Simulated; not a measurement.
The structure below was relaxed with PBE-D3(BJ), no spin-orbit coupling, earlier PAW set.

Space group P6₃/mmc (No. 194); a = b = 3.154 Å, c = 12.141 Å, α = β = 90.00°, γ = 120.00°

| atom | site | symmetry | x | y | z |
|---|---|---|---|---|---|
| S | 4f | 3m. | 0.6667 | 0.3333 | 0.1203 |
| W | 2c | -6m2 | 0.3333 | 0.6667 | 0.2500 |

Problem. Write out a cell with all atoms.

Solution. 
```xyz
6
Lattice="3.1543 0.0000 0.0000 -1.5771 2.7317 0.0000 0.0000 0.0000 12.1410" Properties=species:S:1:pos:R:3 pbc="T T T"
S      1.5771     0.9106     1.4606
W      0.0000     1.8211     3.0352
S      1.5771     0.9106     4.6099
S      0.0000     1.8211     7.5311
W      1.5771     0.9106     9.1057
S      0.0000     1.8211    10.6804
```
This is the conventional cell.

Stability against distortions was not tested. The cell was made from WS$_{2}$ (space group R3m, No. 160; layered, stacked along the Cartesian z axis) by this change: the layers are restacked (two layers a cell, second turned by 180° and shifted by a/√3 the other way, start P6_3/mmc; a/√3 is a third of the long diagonal of a hexagonal layer's cell, and shifts in brackets are in units of the in-plane vectors) and relaxed.
